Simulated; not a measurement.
This concerns the surface energy of the TiB2(0001) slab, the mean of its two faces. Reaction: 6 TiB2 (P6/mmm) → cell A.

Cell A: a slab of TiB2 (P6/mmm) cut along (0001), 18 atoms, hexagonal cell of 3.03 Å (8.0 Å²), symmetry P6mm within 0.02 Å, 17.6 Å thick under 16 Å of vacuum, in-plane vectors held at the crystal's; planes from bottom to top: (Ti | B2) × 6, its two faces unlike (dipole correction applied); all atoms within 0.5 Å of the crystal's sites, in a cell too small to show a reconstruction; spin state with PBE: net moment 1.0 μB a cell, k-point mesh 11×11×1.
```yaml
crystal:
  lattice:
    - [3.03180, 0.00000, 0.00000]
    - [-1.51590, 2.62562, 0.00000]
    - [0.00000, 0.00000, 33.73473]
  atoms:
    - { symbol: Ti, position: [0.00104, 0.00487, 0.23929] }
    - { symbol: B, position: [0.33437, 0.67157, 0.28480] }
    - { symbol: B, position: [0.66773, 0.33822, 0.28477] }
    - { symbol: Ti, position: [0.00092, 0.00464, 0.33294] }
    - { symbol: B, position: [0.33416, 0.67112, 0.38082] }
    - { symbol: B, position: [0.66743, 0.33782, 0.38082] }
    - { symbol: Ti, position: [0.00045, 0.00420, 0.42876] }
    - { symbol: B, position: [0.33361, 0.67077, 0.47642] }
    - { symbol: B, position: [0.66689, 0.33728, 0.47642] }
    - { symbol: Ti, position: [0.00008, 0.00383, 0.52421] }
    - { symbol: B, position: [0.33315, 0.67035, 0.57189] }
    - { symbol: B, position: [0.66650, 0.33695, 0.57189] }
    - { symbol: Ti, position: [0.99971, 0.00362, 0.61964] }
    - { symbol: B, position: [0.33292, 0.67021, 0.66755] }
    - { symbol: B, position: [0.66617, 0.33677, 0.66755] }
    - { symbol: Ti, position: [0.99955, 0.00349, 0.71651] }
    - { symbol: B, position: [0.33297, 0.67038, 0.76101] }
    - { symbol: B, position: [0.66620, 0.33678, 0.76102] }
```

Reference: TiB2 (P6/mmm), 3 atoms in the cell, the relaxed perfect crystal repeated, atoms not moved again; spin state with PBE: run without spin, k-point mesh 11×11×9 on the run's own vectors.

Computed with an electronic-structure code (plane waves, PAW), its PAW set soft_1, cutoff 420 eV. The structures are at rest with PBE, within the held lattices. Neutral cells; Fermi-Dirac smearing of at most 0.05 eV in the solids, energies taken to zero width. A dispersion term (D3(BJ), or D4 for r2SCAN) was computed beside these levels and is taken off wherever the name lacks it. Static lattices, no vibrational contributions. The structures are the rest points that the relaxations reached, not proven lowest. No search over spin orders was made beyond those shown. Values are for these cell sizes.

Problem. Estimate the value that PBE returns for this input.

Solution. 4.15 J/m², for 6 TiB2 (P6/mmm) → cell A.

The program is a code for electronic structure.
